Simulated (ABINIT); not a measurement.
# Worked example: self-consistent single point of FeCo (Pm-3m, 2 atoms in the cell) in ABINIT

Method of the run: PBE, norm-conserving pseudopotentials (PseudoDojo nc-sr-05 PBE standard) (plane waves; ABINIT 10.0.3).

The input file:

```
# FeCo, PseudoDojo nc-sr-05 PBE standard
pp_dirpath "./"
pseudos "Fe.upf, Co.upf"
acell 2.7867920000 2.7867920000 2.7867920000 Angstrom
rprim
         1.0000000000    0.0000000000    0.0000000000
         0.0000000000    1.0000000000    0.0000000000
         0.0000000000    0.0000000000    1.0000000000
natom 2
ntypat 2
znucl 26 27
typat 1 2
xcart
         0.0000000000    0.0000000000    0.0000000000
         1.3933960000    1.3933960000    1.3933960000
      Angstrom
ecut 1306 eV
nsppol 2
spinat
      0 0 4
      0 0 3
occopt 7
tsmear 0.05 eV
nband 27
kptopt 1
ngkpt 16 16 16
nshiftk 1
shiftk 0 0 0
nstep 100
tolvrs 1.0e-10
prtwf 0
prtden 0
enunit 2
```

Output, abridged:

```
 Symmetries : space group Pm -3 m (#221); Bravais cP (primitive cubic)

 -outvars: echo values of preprocessed input variables --------
            acell      5.2662736693E+00  5.2662736693E+00  5.2662736693E+00 Bohr
             ecut      4.79946190E+01 Hartree
           enunit           2
              ixc     -101130
         kptrlatt       16    0    0      0   16    0      0    0   16
          kptrlen      8.42603787E+01
            natom           2
            nband          27
            ngfft          36      36      36
             nkpt         165
           nspden           2
           nsppol           2
            nstep         100
             nsym          48
           ntypat           2
           occopt           7
          spgroup         221
           spinat      0.0000000000E+00  0.0000000000E+00  4.0000000000E+00
                       0.0000000000E+00  0.0000000000E+00  3.0000000000E+00
           tolvrs      1.00000000E-10
           tsmear      1.83746627E-03 Hartree
            typat      1  2
             xred      0.0000000000E+00  0.0000000000E+00  0.0000000000E+00
                       5.0000000000E-01  5.0000000000E-01  5.0000000000E-01
            znucl       26.00000   27.00000

== DATASET  1 ==================================================================

 Real(R)+Recip(G) space primitive vectors, cartesian coordinates (Bohr,Bohr^-1):
 R(1)=  5.2662737  0.0000000  0.0000000  G(1)=  0.1898876  0.0000000  0.0000000
 R(2)=  0.0000000  5.2662737  0.0000000  G(2)=  0.0000000  0.1898876  0.0000000
 R(3)=  0.0000000  0.0000000  5.2662737  G(3)=  0.0000000  0.0000000  0.1898876
 Unit cell volume ucvol=  1.4605293E+02 bohr^3
 Angles (23,13,12)=  9.00000000E+01  9.00000000E+01  9.00000000E+01 degrees

 getcut: wavevector=  0.0000  0.0000  0.0000  ngfft=  36  36  36
         ecut(hartree)=     47.995   => boxcut(ratio)=   2.19199

12 -101130 2 -1 1426                          pspcod,pspxc,lmax,lloc,mmax
     nproj     2     2     2

12 -101130 2 -1 1388                          pspcod,pspxc,lmax,lloc,mmax
     nproj     2     2     2

   1.11370986E+03                                ecore*ucvol(ha*bohr**3)

_setup2: Arith. and geom. avg. npw (full set) are    2319.766    2319.758

--- !BeginCycle
solver: {iscf: 7, nstep: 100, nline: 4, wfoptalg: 0, }
tolerances: {tolvrs: 1.00E-10, }
...

     iter   Etot(hartree)     deltaE(h) residm    vres2    magn
 ETOT  1  -278.19022448161    -2.78E+02 5.17E-01 3.11E+02 4.798
 ETOT  2  -276.39618653642     1.79E+00 4.19E-02 1.98E+04 4.312
 ETOT  3  -278.34822463291    -1.95E+00 7.44E-03 3.00E+02 4.514
 ETOT  4  -278.37836064650    -3.01E-02 3.05E-03 1.83E+01 4.504
 ETOT  5  -278.38124160442    -2.88E-03 2.72E-03 1.64E-01 4.483
 ETOT  6  -278.38128361414    -4.20E-05 2.70E-03 5.23E-02 4.496
   [... 4 lines left out ...]
 ETOT 11  -278.38129539983    -2.09E-08 5.24E-04 4.51E-07 4.511
 ETOT 12  -278.38129539988    -4.83E-11 1.02E-03 4.43E-08 4.511
 ETOT 13  -278.38129539987     7.67E-12 3.67E-04 2.76E-09 4.511
 ETOT 14  -278.38129539988    -3.98E-12 6.38E-04 3.51E-10 4.511
 ETOT 15  -278.38129539988     1.36E-12 2.96E-04 3.41E-11 4.511

 At SCF step   15       vres2   =  3.41E-11 < tolvrs=  1.00E-10 =>converged.

 Cartesian components of stress tensor (hartree/bohr^3)
  sigma(1 1)= -4.94347090E-04  sigma(3 2)=  0.00000000E+00
  sigma(2 2)= -4.94347090E-04  sigma(3 1)=  0.00000000E+00
  sigma(3 3)= -4.94347090E-04  sigma(2 1)=  0.00000000E+00

 Integrated electronic and magnetization densities in atomic spheres:
 Radius=ratsph(iatom), smearing ratsm=  0.0000. Diff(up-dn)=approximate z local magnetic moment.
 Atom    Radius    up_density   dn_density  Total(up+dn)  Diff(up-dn)
    1   2.00000     8.450296     5.656344     14.106640     2.793951
    2   2.00000     8.554793     6.739123     15.293916     1.815670
  Sum:             17.005088    12.395467     29.400556     4.609621
 Total magnetization (from the atomic spheres):             4.609621
 Total magnetization (exact up - dn):                       4.510698

 ----iterations are completed or convergence reached----

 reduced coordinates (array xred) for    2 atoms
       0.000000000000      0.000000000000      0.000000000000
       0.500000000000      0.500000000000      0.500000000000
 cartesian forces (eV/Angstrom) at end:
    1     -0.00000000000000    -0.00000000000000    -0.00000000000000
    2     -0.00000000000000    -0.00000000000000    -0.00000000000000
 frms,max,avg= 0.0000000E+00 0.0000000E+00   0.000E+00  0.000E+00  0.000E+00 e/A
 length scales=  5.266273669317  5.266273669317  5.266273669317 bohr
              =  2.786792000000  2.786792000000  2.786792000000 angstroms
 Fermi (or HOMO) energy (hartree) =   0.50677   Average Vxc (hartree)=  -0.52050
 Magnetization (Bohr magneton)=  4.51069806E+00
 Total spin up =  1.87553490E+01   Total spin down =  1.42446510E+01
 Eigenvalues (hartree) for nkpt= 165  k points, SPIN UP:
 kpt#   1, nband= 27, wtk=  0.00024, kpt=  0.0000  0.0000  0.0000 (reduced coord)
  -3.03784   -2.76399   -1.68967   -1.68967   -1.68967   -1.51823   -1.51823   -1.51823
   0.15679    0.28965    0.28965    0.38327    0.38327    0.38327    0.42785    0.42785
   0.47256    0.47256    0.47256    0.85094    0.85094    0.85094    1.06332    1.06332
   1.26140    1.41041    1.41041
      occupation numbers for kpt#   1
   1.00000    1.00000    1.00000    1.00000    1.00000    1.00000    1.00000    1.00000
   1.00000    1.00000    1.00000    1.00000    1.00000    1.00000    1.00000    1.00000
   1.00000    1.00000    1.00000    0.00000    0.00000    0.00000    0.00000    0.00000
   0.00000    0.00000    0.00000
 prteigrs : prtvol=0 or 1, do not print more k-points.

 Eigenvalues (hartree) for nkpt= 165  k points, SPIN DOWN:
 kpt#   1, nband= 27, wtk=  0.00024, kpt=  0.0000  0.0000  0.0000 (reduced coord)
  -2.96786   -2.65079   -1.61564   -1.61564   -1.61564   -1.39983   -1.39983   -1.39983
   0.15997    0.36198    0.36198    0.45899    0.45899    0.45899    0.53739    0.53739
   0.56805    0.56805    0.56805    0.85839    0.85839    0.85839    1.10431    1.10431
   1.29518    1.40245    1.40245
      occupation numbers for kpt#   1
   1.00000    1.00000    1.00000    1.00000    1.00000    1.00000    1.00000    1.00000
   1.00000    1.00000    1.00000    1.00000    1.00000    1.00000    0.00000    0.00000
   0.00000    0.00000    0.00000    0.00000    0.00000    0.00000    0.00000    0.00000
   0.00000    0.00000    0.00000
 prteigrs : prtvol=0 or 1, do not print more k-points.

 Fermi (or HOMO) energy (eV) =  13.78981   Average Vxc (eV)= -14.16339
 Eigenvalues (   eV  ) for nkpt= 165  k points, SPIN UP:
 kpt#   1, nband= 27, wtk=  0.00024, kpt=  0.0000  0.0000  0.0000 (reduced coord)
 -82.66396  -75.21202  -45.97814  -45.97814  -45.97814  -41.31319  -41.31319  -41.31319
   4.26649    7.88171    7.88171   10.42938   10.42938   10.42938   11.64245   11.64245
  12.85888   12.85888   12.85888   23.15538   23.15538   23.15538   28.93446   28.93446
  34.32450   38.37910   38.37910
 prteigrs : prtvol=0 or 1, do not print more k-points.

 Eigenvalues (   eV  ) for nkpt= 165  k points, SPIN DOWN:
 kpt#   1, nband= 27, wtk=  0.00024, kpt=  0.0000  0.0000  0.0000 (reduced coord)
 -80.75967  -72.13173  -43.96379  -43.96379  -43.96379  -38.09129  -38.09129  -38.09129
   4.35298    9.84989    9.84989   12.48989   12.48989   12.48989   14.62308   14.62308
  15.45730   15.45730   15.45730   23.35793   23.35793   23.35793   30.04983   30.04983
  35.24368   38.16252   38.16252
 prteigrs : prtvol=0 or 1, do not print more k-points.

--- !EnergyTerms
comment             : Components of total free energy in Hartree
kinetic             :  1.25313199545696E+02
hartree             :  6.74154610477220E+01
xc                  : -4.58835276520766E+01
Ewald energy        : -1.88233694116912E+02
psp_core            :  7.62538530863830E+00
local_psp           : -2.18942239482219E+02
non_local_psp       : -2.56758182371954E+01
internal            : -2.78381233586346E+02
'-kT*entropy'       : -6.18135288576975E-05
total_energy        : -2.78381295399875E+02
total_energy_eV     : -7.57514028857005E+03
band_energy         : -2.34285888012135E+01
...

-Cartesian components of stress tensor (GPa)         [Pressure=  1.4544E+01 GPa]
- sigma(1 1)= -1.45441911E+01  sigma(3 2)=  0.00000000E+00
- sigma(2 2)= -1.45441911E+01  sigma(3 1)=  0.00000000E+00
- sigma(3 3)= -1.45441911E+01  sigma(2 1)=  0.00000000E+00

 Calculation completed.
```

The run converged in 15 iterations.

The starting cell comes from a database of computed structures (which also holds hypothetical and non-ambient phases and stackings), without a prior relaxation at this level. Its lattice was rescaled by a random factor within 2.5 % of one. The magnetic order is the one reached from the typed start; others were not searched systematically. With a pressure of about 15 GPa the cell is away from its equilibrium volume at this level.
